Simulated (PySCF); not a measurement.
PySCF 2.14.0, CAM-B3LYP/def2-svp: CC[Si@H]([SiH3])C[SiH3], 20 atoms. The geometry is a generated start, not checked to be a minimum at this level.

```yaml
task: energy
method: cam-b3lyp
basis: def2-svp
mol.max_memory: 7000 MB
mf.init_guess: minao (default)
mf.DIIS: CDIIS (default)
mf.diis_space: 8 (default)
mf.conv_tol: 1e-09 (default)
mf.grids.level: 3 (default)
basis functions (reference run): 166
grid points (reference run): 237208
```

```xyz
20

C     -1.4524    -1.9587     0.3175
C     -1.5273    -0.5986    -0.3625
Si    -0.2133     0.6523     0.1312
Si    -0.7121     2.6288    -1.0126
C      1.5000     0.1347    -0.3611
Si     2.2931    -0.7099     1.0774
H     -1.4936    -1.8662     1.4082
H     -0.5307    -2.4873     0.0537
H     -2.2940    -2.5836     0.0006
H     -2.5108    -0.1637    -0.1485
H     -1.4803    -0.7489    -1.4474
H     -0.3222     0.9420     1.5876
H      0.2826     3.6742    -0.6551
H     -0.6469     2.3725    -2.4756
H     -2.0788     3.0899    -0.6530
H      1.4652    -0.5259    -1.2335
H      2.1035     1.0040    -0.6428
H      1.5254    -1.9093     1.4975
H      3.6524    -1.1613     0.6887
H      2.4404     0.2150     2.2295
```
Charge 0, spin multiplicity 1.

The reference run uses exact four-centre integrals. Single runs; times are not shown.

Settings tried, all else as in the reference:
- COSX exchange (sgx_fit, pjs) with fitted J, mf.with_df.grids_level_i = 1, mf.with_df.grids_level_f = 4
- density fitting of J alone, exact K
- COSX exchange (sgx_fit, pjs) with fitted J, mf.with_df.grids_level_i = 1, mf.with_df.grids_level_f = 1
- density fitting, auxbasis = def2-universal-jfit
- COSX exchange (sgx_fit, pjs) with fitted J, mf.with_df.grids_level_i = 1, mf.with_df.grids_level_f = 2 (default)
- density fitting, auxbasis = autoaux
- density fitting
- COSX exchange (sgx_fit, pjs) with fitted J, mf.with_df.grids_level_i = 1, mf.with_df.grids_level_f = 3

**Question.** Which settings reproduce the reference to 1.0 meV/atom in energy?

**Answer.** Within it: density fitting, auxbasis = autoaux; density fitting; COSX exchange (sgx_fit, pjs) with fitted J, mf.with_df.grids_level_i = 1, mf.with_df.grids_level_f = 1; COSX exchange (sgx_fit, pjs) with fitted J, mf.with_df.grids_level_i = 1, mf.with_df.grids_level_f = 2 (default); COSX exchange (sgx_fit, pjs) with fitted J, mf.with_df.grids_level_i = 1, mf.with_df.grids_level_f = 3; density fitting of J alone, exact K; COSX exchange (sgx_fit, pjs) with fitted J, mf.with_df.grids_level_i = 1, mf.with_df.grids_level_f = 4. Outside: density fitting, auxbasis = def2-universal-jfit.

```
setting                                                                                                           energy against the reference
----------------------------------------------------------------------------------------------------------------  ----------------------------
density fitting, auxbasis = autoaux                                                                                             −0.12 meV/atom
density fitting                                                                                                                 −0.22 meV/atom
COSX exchange (sgx_fit, pjs) with fitted J, mf.with_df.grids_level_i = 1, mf.with_df.grids_level_f = 1                          −0.24 meV/atom
COSX exchange (sgx_fit, pjs) with fitted J, mf.with_df.grids_level_i = 1, mf.with_df.grids_level_f = 2 (default)                −0.28 meV/atom
COSX exchange (sgx_fit, pjs) with fitted J, mf.with_df.grids_level_i = 1, mf.with_df.grids_level_f = 3                          −0.29 meV/atom
density fitting of J alone, exact K                                                                                             −0.29 meV/atom
COSX exchange (sgx_fit, pjs) with fitted J, mf.with_df.grids_level_i = 1, mf.with_df.grids_level_f = 4                          −0.29 meV/atom
density fitting, auxbasis = def2-universal-jfit                                                                                 +1300 meV/atom
```

Total energies are compared; such shifts often cancel in part in energy differences. sgx_fit (COSX, pjs=True) fits J as well, so its difference is the sum of the grid's shift in exchange and the fit's in Coulomb. def2-universal-jfit is made for Coulomb alone and misses functions that exchange needs. Also tried and not ranked: density fitting, auxbasis = def2-universal-jkfit (same energy as a listed run). The tolerance is a choice made for this comparison.
